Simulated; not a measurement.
A self-consistent single point of InAgTe2 (I-42d, 8 atoms in the cell) with the unnamed code.

Method of the run: LDA (PW92), default PAW files made with PBE (plane waves; the unnamed code).

```xyz
8
Lattice="-3.1861 3.1861 6.2237 3.1861 -3.1861 6.2237 3.1861 3.1861 -6.2237" Properties=species:S:1:pos:R:3 pbc="T T T"
In     0.0000     0.0000     6.2237
In     3.1861     0.0000     3.1118
Te     1.6682     1.5930     1.5559
Te     1.5930     4.7039    -1.5559
Te     1.5178     1.5930     7.7796
Te     1.5930    -1.5178     4.6678
Ag     0.0000     0.0000     0.0000
Ag     0.0000     3.1861     3.1118
```

Reference input (self-consistent single point, DFT, PBE, plane waves, default PAW files): kpoints.mp_grid.grid = 5 5 5; hamiltonian.xc = pbe; hamiltonian.pseudopotentials = {kind: paw} (the program's default PAW files); scf.occupations.method = gaussian; scf.occupations.width = 0.1 eV. This run's input differs from it in these lines:

Unnamed-code input:
```diff
@@ -18,3 +18,3 @@
 hamiltonian:
-  xc: pbe
+  xc: lda
   pseudopotentials:
```

Output (repeated stretches shortened):

```
SCF iter   1: F=—  HF=-53140.781719 eV  |F-HF|=—  |Δ(HF+E_count)|=         —  Δρ=6.92e-3  dr2=8.25e-2  ethr=1.77e-3  ⟨swp⟩=6.8  Hψ=5457  notcnv=0  defer=9
all-band conjugate gradients solve this SCF's bands
preconditioner: auto → Resta (q_TF=auto, 2.436 Å⁻¹)
SCF iter   2: F=—  HF=-53140.757152 eV  |F-HF|=—  |Δ(HF+E_count)|=   2.46e-2  Δρ=2.74e-3  dr2=9.84e-3  ethr=6.45e-5  ⟨swp⟩=2.1  Hψ=2590  notcnv=0  defer=12
   [... lines left out ...]
SCF iter   4: F=—  HF=-53140.755051 eV  |F-HF|=—  |Δ(HF+E_count)|=   2.12e-4  Δρ=2.64e-4  dr2=1.87e-4  ethr=1.60e-6  ⟨swp⟩=2.0  Hψ=1576  notcnv=0  defer=12
SCF iter   5: F=—  HF=-53140.755083 eV  |F-HF|=—  |Δ(HF+E_count)|=   3.12e-5  Δρ=5.94e-5  dr2=1.19e-5  ethr=1.46e-7  ⟨swp⟩=2.0  Hψ=1656  notcnv=0  defer=12
SCF iter   6: F=—  HF=-53140.755010 eV  |F-HF|=—  |Δ(HF+E_count)|=   7.28e-5  Δρ=1.25e-5  dr2=6.76e-7  ethr=9.29e-9  ⟨swp⟩=2.0  Hψ=1696  notcnv=0  defer=12
SCF iter   7: F=-53140.755010 eV  HF=-53140.755010 eV  |F-HF|=1.35e-8  |Δ(HF+E_count)|=   2.65e-7  Δρ=4.24e-6  dr2=4.54e-8  ethr=7.81e-11  ⟨swp⟩=11.1  Hψ=6963  notcnv=0
SCF 1 converged in 7 iterations: F = -53140.755010 eV  dr2 = 4.54e-8
Free energy (F): -53140.755010 eV
Internal energy: -53140.754942 eV  (E = F + TS)
E sigma→0 (E₀):  -53140.754976 eV
Entropy (-TS):   -0.000067 eV (-0.008 meV/atom)
Fermi energy:    8.141323 eV
--- Forces (eV/Å), atoms counted from 1 ---
  atom   1  In     0.00000000    -0.00000000     0.00000000
  atom   2  In     0.00000000     0.00000000     0.00000000
  atom   3  Te    -1.09984586     0.00000000     0.00000000
  atom   4  Te    -0.00000000     1.09984586    -0.00000000
  atom   5  Te     1.09984586     0.00000000     0.00000000
  atom   6  Te    -0.00000000    -1.09984586     0.00000000
  atom   7  Ag     0.00000000     0.00000000     0.00000000
  atom   8  Ag     0.00000000    -0.00000000     0.00000000
--- Stress (GPa, compression-positive) ---
        1.242710       0.000000       0.000000
        0.000000       1.242710       0.000000
        0.000000      -0.000000       1.268720
  P = ⅓ Tr σ = 1.2514 GPa (12.514 kbar)
  The stress holds the Pulay correction. Without it, at fixed plane waves, as pw.x and ABINIT print it: P = 1.2218 GPa
```

The run converged in 7 iterations. Against the reference run the pressure goes from 5.79 to 1.25 GPa and the largest force goes from 1.083 to 1.100 eV/Å.

The starting cell comes from a database of published, mostly measured structures (it also holds non-ambient and calculated ones), without a prior relaxation at this level. Its lattice was rescaled by a random factor within 2.5 % of one. Forces in this geometry exceed 1 eV/Å. The unnamed code's pressure includes its estimate of the finite-basis (Pulay) stress. A gap is left out here, as mesh or smearing make it unsure.

Cost on one core of a shared machine: roughly 30 s.
